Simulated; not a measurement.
The parent structure is Te (space group P3_121, No. 152; made of chains).

```
CELL_PARAMETERS angstrom
      4.52111     0.00000     0.00000
     -2.26056     3.91540     0.00000
      0.00000     0.00000     5.95492
ATOMIC_POSITIONS crystal
  Te 0.26812 0.00000 0.33333
  Te 0.00000 0.26812 0.66667
  Te 0.73188 0.73188 0.00000
```

Cartesian axes are those of the cell as printed.

The values are results of Kohn–Sham DFT with the PBE functional, run with PAW and 420 eV plane waves, no spin-orbit coupling, earlier PAW set, not measurements.

Strains are applied to the cell and any free atomic positions relax; under biaxial strain the out-of-plane vector relaxes too.

One change was made to it. Results:

| quantity | base | after |
|---|---|---|
| pressure (mean of the normal stresses, compression positive) | 0.0 kbar | -1.8 kbar |
| shortest interatomic distance | 5.460 bohr | 5.451 bohr |

Problem. Name the change that was made.
A. biaxial strain −2.56 %, plane normal [001], relaxed out of plane
B. uniaxial strain ε_xx = +1.08 %
C. isotropic strain +2.82 %
D. tensor shear ε_xz = −3.55 %
E. isotropic strain +3.00 %

Solution. B, uniaxial strain ε_xx = +1.08 %. For comparison, the pressure in the other runs: tensor shear ε_xz = −3.55 % gives 0.4 GPa; biaxial strain −2.56 %, plane normal [001], relaxed out of plane gives 0.5 GPa; isotropic strain +2.82 % gives -14.1 kbar; isotropic strain +3.00 % gives -14.7 kbar.

No phonon test of stability was made. No dispersion term is included, though the crystal is made of layers, chains or molecules, so its spacings can come out too wide.
